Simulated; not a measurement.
Checking a run of the unnamed code on Yb2AlB6 (Pbam, 36 atoms in the cell). The aim is a self-consistent single point with DFT, LDA (PW92), plane waves, default PAW files made with PBE.

Cell that was meant: a = 9.2758 Å, b = 11.6468 Å, c = 3.6424 Å, α = 90.00°, β = 90.00°, γ = 90.00°.

Part of the input:

Unnamed-code input:
```yaml
    - { symbol: B, position: [0.360000, 0.810000, 0.500000] }
basis:
  ecutwfc: 420.0 eV
  ecutrho_ratio: 1
kpoints:
  mp_grid: { grid: [2, 1, 4] }
hamiltonian:
```

Log, with long lists cut:

```
WARN basis.ecutrho_ratio = 1 (ecutrho = 420 eV) is below the records' recommended cutoff
   [... lines left out ...]
PAW frozen core: B, regenerated for the run's functional, and the local potential with it
Initial density: superposition of atomic densities (chi_scale 0.1, normalization cell)
Starting moments: Σ|m| = 8 μB on 8 of 36 sites
Initial wavefunctions: pseudopotential atomic-orbital guess
Eigensolver: davidson
Functional: x = slater, c = lda
SCF iter   1: F=—  HF=-114160.887973 eV  |F-HF|=—  |Δ(HF+E_count)|=         —  Δρ=5.78e-2 (↑5.78e-2 ↓3.50e-2)  dr2=4.98e1  dr2_m=1.42e0  M=1.737 μB ∫|m|=1.807 μB  β_m=0.30  ethr=3.10e-3  ⟨swp⟩=6.9  Hψ=9642  notcnv=0  defer=30
Mixer restart at iter 1: flushing history
all-band conjugate gradients solve this SCF's bands
preconditioner: auto → Kerker (q_TF=auto, 2.572 Å⁻¹)
   [... lines left out ...]
SCF iter  17: F=—  HF=-114147.579302 eV  |F-HF|=—  |Δ(HF+E_count)|=   1.31e-9  Δρ=2.91e-7 (↑2.91e-7 ↓2.39e-7)  dr2=1.42e-9  dr2_m=6.10e-12  M=0.000 μB ∫|m|=0.000 μB  β_m=0.92  ethr=3.79e-12  ⟨swp⟩=2.0  Hψ=3763  notcnv=0  defer=280
SCF iter  18: F=-114147.579302 eV  HF=-114147.579302 eV  |F-HF|=9.50e-8  |Δ(HF+E_count)|=   5.17e-9  Δρ=2.13e-6 (↑2.13e-6 ↓2.06e-6)  dr2=7.23e-8  dr2_m=5.79e-12  M=0.000 μB ∫|m|=0.000 μB  ethr=1.00e-12  ⟨swp⟩=12.2  Hψ=12988  notcnv=0
SCF 1 converged in 18 iterations: F = -114147.579302 eV  dr2 = 7.23e-8
WARN: the starting moments were not kept: the SCF closed with an absolute magnetisation of 1.8e-5 μB, where they sum to 8 μB in size (8 sites) …
   [... lines left out ...]
Absolute magnetization: 0.0000 μB (∫|ρ↑−ρ↓|, with the PAW one-centre terms)
Free energy (F): -114147.579302 eV
Fermi energy:    12.992340 eV
   [... lines left out ...]
  P = ⅓ Tr σ = -13.1185 GPa (-131.185 kbar)
  The stress holds the Pulay correction, which leaves out the density cutoff's part. Without it, at fixed plane waves, as pw.x and ABINIT print it …
settings of this run that can trade accuracy for cost: basis.ecutrho_ratio < 4. Do not mix this run's numbers with those of runs without the same settings …
```

Problem. Can these results be used? Check the input.

Solution. The run is not sound. The fault is a density cutoff or grid that is too coarse. The charge density holds wave vectors up to twice those of the orbitals (four times the energy cutoff), and augmentation charges need more still. To fix it, restore the density cutoff. The run converged in 18 iterations without an error; against the sound input the free energy goes up by 7.3 meV/atom, the pressure goes from -13.60 to -13.12 GPa and the largest force goes from 2.067 to 2.017 eV/Å. The full log also holds (shortened here): “WARN basis.ecutrho_ratio = 1 (ecutrho = 420 eV) is below the records' recommended cutoff”. At a fixed set of plane waves, without the program's Pulay estimate, the pressure is -13.24 GPa against -13.76 GPa.

An input that runs soundly differs in these lines (not the only fix; some lines may just follow from the change or write a value another way):
```diff
-  ecutrho_ratio: 1
```

With that input, the run converged in 17 iterations: free energy E − TS (on the zero of these files) -114147.8417 eV; Fermi level (on the code's own zero) 12.99 eV; pressure -13.60 GPa; largest force (vector length) 2.067 eV/Å; size of the cell's spin moment 0.00 μB (DFT, LDA (PW92), plane waves, default PAW files made with PBE).

On the sound input: the starting cell comes from a database of published, mostly measured structures (it also holds non-ambient and calculated ones), without a prior relaxation at this level. Its lattice was rescaled by a random factor within 2.5 % of one. The starting moments vanished: the run ended non-magnetic, which need not be the lowest state. The program warned that a starting moment was not kept. With a pressure of about -14 GPa the cell is away from its equilibrium volume at this level. Forces in this geometry exceed 1 eV/Å. The unnamed code's pressure includes its estimate of the finite-basis (Pulay) stress. Without a gap this mesh is coarse (it stands for a supercell whose shortest vector is 12 Å).
